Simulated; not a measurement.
Subject: the energy change from cell B to cell A (4 Ga replaced by In, in a slab cell with four atoms a plane). Reaction: cell B + 4 InAs (zinc blende) → cell A + 4 GaAs (zinc blende). Negative: the products are lower in energy.

Cell A: a slab of composition In11Ga8As20H3 built on GaAs (zinc blende, F-43m) (111), with 24 atoms on that crystal's sites, 42 atoms, hexagonal cell of 8.13 Å (57.2 Å²), symmetry Cm within 0.02 Å, 15.7 Å thick under 17 Å of vacuum, in-plane vectors held at the crystal's; planes from bottom to top: H3 | As | As3 | Ga4 | As4 | Ga4 | As4 | In4 | As4 | In4 | In3As4, its two faces unlike (dipole correction applied); foreign atoms: In bound to 4 As at 2.59–2.67 Å; three times In bound to 4 As at 2.58–2.64 Å; three times In bound to 4 As at 2.59–2.73 Å; In bound to 4 As at 2.58–2.68 Å; three times In bound to 3 As at 2.57–2.58 Å; three times H bound to 1 As at 1.53 Å; spin state with PBE: run without spin, k-point mesh 5×5×1.
```
CELL_PARAMETERS angstrom
      8.12667     0.00000     0.00000
     -4.06334     7.03790     0.00000
      0.00000     0.00000    32.33530
ATOMIC_POSITIONS crystal
  As 0.99846 0.00227 0.30125
  Ga 0.19344 0.34672 0.32148
  As 0.99846 0.49619 0.30125
  Ga 0.16736 0.83368 0.32273
  As 0.50381 0.00190 0.30061
  Ga 0.65303 0.34637 0.32050
  As 0.49862 0.49931 0.28409
  Ga 0.65303 0.80667 0.32050
  As 0.16932 0.33466 0.39867
  Ga 0.33501 0.66736 0.42476
  As 0.16746 0.83373 0.39933
  Ga 0.33501 0.16765 0.42476
  As 0.66522 0.33392 0.39751
  Ga 0.83188 0.66594 0.42350
  As 0.66522 0.83129 0.39751
  Ga 0.83220 0.16610 0.42243
  As 0.33531 0.66988 0.50129
  In 0.50175 0.00087 0.53623
  As 0.33531 0.16543 0.50129
  In 0.50146 0.50073 0.53331
  As 0.83306 0.66653 0.49958
  In 0.99848 0.99978 0.53253
  As 0.82958 0.16479 0.49952
  In 0.99848 0.49870 0.53253
  As 0.50137 0.00068 0.61873
  In 0.66993 0.33921 0.65121
  As 0.50417 0.50209 0.61492
  In 0.66993 0.83072 0.65121
  As 0.99726 0.99604 0.61426
  In 0.16604 0.33302 0.64566
  As 0.99726 0.50122 0.61426
  In 0.16126 0.83063 0.65028
  As 0.70221 0.40529 0.73439
  As 0.70221 0.79693 0.73439
  In 0.80117 0.15059 0.73776
  As 0.16597 0.33299 0.72847
  In 0.34841 0.69804 0.73727
  As 0.09367 0.79684 0.73342
  In 0.34841 0.15037 0.73727
  H  0.00614 0.99832 0.25411
  H  0.00614 0.50781 0.25411
  H  0.49080 0.99540 0.25349
```

Cell B: a slab of GaAs (zinc blende, F-43m) cut along (111), 42 atoms, hexagonal cell of 8.13 Å (57.2 Å²), symmetry Cm within 0.02 Å, 15.2 Å thick under 17 Å of vacuum, in-plane vectors held at the crystal's; planes from bottom to top: H3 | As | As3 | Ga4 | As4 | Ga4 | As4 | Ga4 | As4 | In4 | In3As4, its two faces unlike (dipole correction applied); added, foreign or displaced atoms, below the bottom plane and within the planes: four times In bound to 4 As, in the upper full metal plane; three times In bound to 3 As, at the top face; three times H bound to 1 As at 1.53 Å; spin state with PBE: run without spin, k-point mesh 5×5×1.
```
CELL_PARAMETERS angstrom
      8.12667     0.00000     0.00000
     -4.06334     7.03790     0.00000
      0.00000     0.00000    31.94068
ATOMIC_POSITIONS crystal
  As 0.99835 0.00222 0.30511
  Ga 0.19346 0.34673 0.32545
  As 0.99835 0.49613 0.30511
  Ga 0.16695 0.83347 0.32691
  As 0.50359 0.00179 0.30469
  Ga 0.65318 0.34646 0.32474
  As 0.49906 0.49953 0.28780
  Ga 0.65318 0.80671 0.32474
  As 0.16909 0.33455 0.40350
  Ga 0.33481 0.66703 0.43008
  As 0.16723 0.83362 0.40442
  Ga 0.33481 0.16779 0.43008
  As 0.66546 0.33399 0.40268
  Ga 0.83185 0.66593 0.42922
  As 0.66546 0.83147 0.40268
  Ga 0.83257 0.16629 0.42806
  As 0.33443 0.66810 0.50794
  Ga 0.50137 0.00068 0.53472
  As 0.33443 0.16633 0.50794
  Ga 0.50118 0.50059 0.53293
  As 0.83316 0.66658 0.50674
  Ga 0.99915 0.99962 0.53234
  As 0.83205 0.16602 0.50654
  Ga 0.99915 0.49952 0.53234
  As 0.50142 0.00071 0.61304
  In 0.66946 0.33821 0.64624
  As 0.50362 0.50181 0.61012
  In 0.66946 0.83125 0.64624
  As 0.99799 0.99696 0.60962
  In 0.16652 0.33326 0.64154
  As 0.99799 0.50103 0.60962
  In 0.16252 0.83126 0.64545
  As 0.70192 0.40511 0.73043
  As 0.70192 0.79681 0.73043
  In 0.80053 0.15027 0.73385
  As 0.16581 0.33290 0.72543
  In 0.34831 0.69829 0.73355
  As 0.09338 0.79669 0.72959
  In 0.34831 0.15002 0.73355
  H  0.00568 0.99767 0.25740
  H  0.00568 0.50802 0.25740
  H  0.49052 0.99526 0.25699
```

Reference: GaAs (zinc blende, F-43m), 8 atoms in the cell, the relaxed perfect crystal repeated, atoms not moved again, k-point mesh 5×5×11 on the run's own vectors.

Reference: InAs (zinc blende, F-43m), 2 atoms in the cell, k-point mesh 10×10×10 on the run's own vectors. Conventional cell: a = 6.1865 Å, b = 6.1865 Å, c = 6.1865 Å, α = 90.00°, β = 90.00°, γ = 90.00°.

All numbers come from an electronic-structure code, plane waves with PAW, the program's default PAW set, cutoff 420 eV, 500 eV for r2SCAN. The structures are at rest with PBE, within the held lattices; other levels are single points on them. Neutral cells; Fermi-Dirac smearing of at most 0.10 eV in the solids, energies taken to zero width. The lattices are those relaxed with PBE or held as stated, so at other levels the solids can be strained, which adds to the spread. Larger cells are relaxed from a start prepared with the learned potential CHGNet, on a coarser mesh till forces fall under 0.03 eV/Å, which some starts already meet. A dispersion term (D3(BJ), or D4 for r2SCAN) was computed beside these levels and is taken off wherever the name lacks it. The PAW files were made for PBE and serve at the other functionals too. Space groups of crystals are read within 0.01 Å. Nuclei at rest; no vibrational terms. No structure search was made; lower ones may exist. The runs are scalar-relativistic, without spin-orbit coupling. No correction for cell size. Cell A has symmetry Cm within 0.02 Å and got no random move, so less symmetric positions, which may lie lower, weren't tried. Cell B has symmetry Cm within 0.02 Å and got no random move, so less symmetric positions, which may lie lower, weren't tried.

Task: What value does r2SCAN give?

Result: 0.66 eV, for cell B + 4 InAs (zinc blende) → cell A + 4 GaAs (zinc blende).

Task: What do the other levels give, and how wide is the spread?

Result: 
```csv
Method,value (eV),less r2SCAN
PBE,0.89,0.23
```

The levels shown span 0.23 eV, from r2SCAN (0.66) to PBE (0.89).
